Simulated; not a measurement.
Cubic perovskite PbTiO3 (cubic high-temperature phase)

All values below come from PBEsol (plane waves, PAW).

Run with plane-wave cutoff 520 eV, 8×8×8 k mesh, Fermi–Dirac smearing 0.01 eV, no spin polarisation, scalar-relativistic PAW data made under PBE.

Cell (relaxed at this level):

Space group Pm-3m (No. 221); a = b = c = 3.9193 Å, α = β = γ = 90.00°

```
atom  site  symmetry       x       y       z
----  ----  --------  ------  ------  ------
Ti      1b      m-3m  0.5000  0.5000  0.5000
Pb      1a      m-3m  0.0000  0.0000  0.0000
O       3c    4/mm.m  0.0000  0.5000  0.5000
```

```
Property                                      Value
------------------------------------------  -------
bulk modulus                                190 GPa
band gap                                    1.57 eV
Γ–Γ gap                                     2.64 eV
pressure derivative B′ of the bulk modulus      4.5
```

Note: the relaxation could not lower the start's symmetry, so the cell can be a saddle point above a distorted one.

Spin–orbit coupling is not included; with these elements it can move the gap by several tenths of an eV or more.

It cost roughly 60 core-seconds of CPU time.
